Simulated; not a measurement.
Start from MgS in the rock salt structure (space group Fm-3m, No. 225).

```
MgS
1.0
    0.00000     2.61484     2.61484
    2.61484     0.00000     2.61484
    2.61484     2.61484     0.00000
Mg S
1 1
Direct
  0.00000   0.00000   0.00000
  0.50000   0.50000   0.50000
```

Cartesian axes are those of the cell as printed.

Method: DFT with PBE, PAW potentials and a 420 eV plane-wave cutoff, no spin-orbit coupling.

Perturbation: uniaxial strain ε_zz = −0.50 %, all other strain components held at zero; the atoms relax in the strained cell.

### Question
Predict the stress tensor and what it implies for the stiffness.

### Answer
Stress of the strained cell less that of the base (GPa, compression positive):
```
   0.21    0.00    0.00
   0.00    0.21    0.00
   0.00    0.00    0.71
```

Then −Δσ_ii/ε with ε = -0.0050 gives relaxed-ion elastic constants: C33 ≈ 143 GPa.

Stability against distortions was not tested.
